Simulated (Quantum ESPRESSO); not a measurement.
Troubleshooting Quantum ESPRESSO: a failed run on MgZn2 (P-6m2, 6 atoms in the cell). The aim is a self-consistent single point with DFT, LDA (PZ), plane waves, GBRV 1.5 ultrasoft (LDA) pseudopotentials.

Cell that was meant: a = 2.9479 Å, b = 2.9479 Å, c = 13.8510 Å, α = 90.00°, β = 90.00°, γ = 120.00°.

Part of the input:

```fortran
ATOMIC_SPECIES
Mg    24.3050  mg_lda_v1.4.uspp.F.UPF
Zn    65.3800  zn_lda_v1.uspp.F.UPF
ATOMIC_POSITIONS cartesian
Mg    0.0000000000    0.0000000000    0.6711900000
Mg    0.0000000000    0.0000000000    0.3288100000
Zn    0.0000000000    0.0000000000    0.0000000000
```

Output, abridged:

```
     This program is part of the open-source Quantum ESPRESSO suite
     for quantum simulation of materials; please cite

 %%%%%%%%%%%%%%%%%%%%%%%%%%%%%%%%%%%%%%%%%%%%%%%%%%%%%%%%%%%%%%%%%%%%%%%%%%%%%%
     Error in routine read_cards (1):
     unknown option for ATOMIC_POSITION: ATOMIC_POSITIONS CARTESIAN
 %%%%%%%%%%%%%%%%%%%%%%%%%%%%%%%%%%%%%%%%%%%%%%%%%%%%%%%%%%%%%%%%%%%%%%%%%%%%%%

     stopping ...
```

**Question.** Read the log: what does the program object to, and what is the fix?

**Answer.** The fault is a value that the program does not know. The key takes a closed list of words, and names differ between codes. Here the program rejects `cartesian` as the unit of ATOMIC_POSITIONS. The listed coordinates are fractional, so the right word is `crystal`; `alat`, `bohr` or `angstrom` would be accepted too, but would place the atoms wrongly unless the coordinates were converted. The program stopped before any SCF iteration.

The sound input it was made from differs as follows (other fixes are possible):
```diff
-ATOMIC_POSITIONS cartesian
+ATOMIC_POSITIONS crystal
```

With that input, the run converged in 18 iterations: free energy E − TS -28504.6932 eV; Fermi level (on the code's own zero) 9.97 eV; pressure -6.05 GPa; largest force (vector length) 0.171 eV/Å (DFT, LDA (PZ), plane waves, GBRV 1.5 ultrasoft (LDA) pseudopotentials).

On the sound input: the starting cell comes from a database of computed structures (which also holds hypothetical and non-ambient phases and stackings), without a prior relaxation at this level. With a pressure of about -6 GPa the cell is away from its equilibrium volume at this level.
